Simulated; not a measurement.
Take TiC in the rock salt structure (space group Fm-3m, No. 225; a = 4.333 Å; relaxed with 0.1 eV smearing) as the base. Axes: x, y, z lie along the cube axes.

Computed with PBE/PAW, no spin-orbit coupling.

Strains are applied to the cell and any free atomic positions relax; under biaxial strain the out-of-plane vector relaxes too.

One change was made to it. Results:

| quantity | base | after |
|---|---|---|
| energy relative to the base (free energy F) | 0 meV/atom | +34 meV/atom |
| pressure (mean of the normal stresses, compression positive) | 0.0 GPa | 13.1 GPa |
| volume per atom | 10.17 Å³ | 9.73 Å³ |

**Question.** What was done to the base?
A. uniaxial strain ε_zz = −4.51 %
B. biaxial strain −2.89 %, plane normal [001], relaxed out of plane
C. strain tensor (xx, yy, zz, yz, xz, xy) = (−1.27, −1.07, −1.64, −0.23, +0.72, +0.85) %
D. tensor shear ε_xz = −0.98 %
E. biaxial strain −0.28 %, plane normal [110], relaxed out of plane

**Answer.** B, biaxial strain −2.89 %, plane normal [001], relaxed out of plane. For comparison, the energy relative to the base in the other runs: strain tensor (xx, yy, zz, yz, xz, xy) = (−1.27, −1.07, −1.64, −0.23, +0.72, +0.85) % gives +16 meV/atom; biaxial strain −0.28 %, plane normal [110], relaxed out of plane gives +0.3 meV/atom; tensor shear ε_xz = −0.98 % gives +2.1 meV/atom; uniaxial strain ε_zz = −4.51 % gives +39 meV/atom.

Whether these cells are dynamically stable was not tested. The base started in Pnma and relaxed to Fm-3m at this level. The final runs are not spin-polarised.
